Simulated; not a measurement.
For CsCl-type TiCo, revPBE (plane waves, PAW) gives:

| Quantity | Result |
|---|---|
| equilibrium lattice constant a | 2.990 Å |
| bulk modulus | 170 GPa |
| cohesive energy | 5.03 eV/atom |
| formation enthalpy | -0.358 eV/atom |

Q: What does r²SCAN-D4 (plane waves, PAW) give for the same quantities?

A: 
- lattice constant a: 2.945 Å (shrinks by 1.5 %)
- bulk modulus: 196 GPa (rises by 15 %)
- cohesive energy: 5.06 eV/atom (increases by 0.03 eV/atom)
- formation enthalpy: -0.268 eV/atom (moves by +0.090 eV/atom)

For comparison: lattice constant a 2.995 Å (measured, room temperature, not corrected to a static lattice; as tabulated in Yamada et al. (2019), arXiv:1910.09660); bulk modulus 154 GPa (measured, room temperature, no zero-point or thermal correction; as tabulated in Yamada et al. (2019), arXiv:1910.09660); formation enthalpy -0.428 ± 0.009 eV/atom (measured, 298 K, copied from a table, unchecked, no zero-point or thermal correction; as tabulated in Wang et al. (2021), doi:10.1038/s41598-021-94550-5).

Changes are worked out from the printed values.

Unless a cell is named, each level is at its own relaxed cell (revPBE 13.36, r²SCAN-D4 12.77 Å³/atom).

The crystal itself was run without spin with revPBE, r²SCAN-D4; a magnetic state was not tried in these runs. The cohesive energies refer to spin-polarised free atoms: Co with 3 μB at both levels, but Ti with 2 μB under revPBE and 4 μB under r²SCAN. The real Ti atom's ground state is a triplet (2 μB), so the small change in cohesive energy also contains this change of atomic state.

The program's density-functional and Hartree–Fock values are scalar-relativistic unless marked +SOC, with PAW data made under PBE.
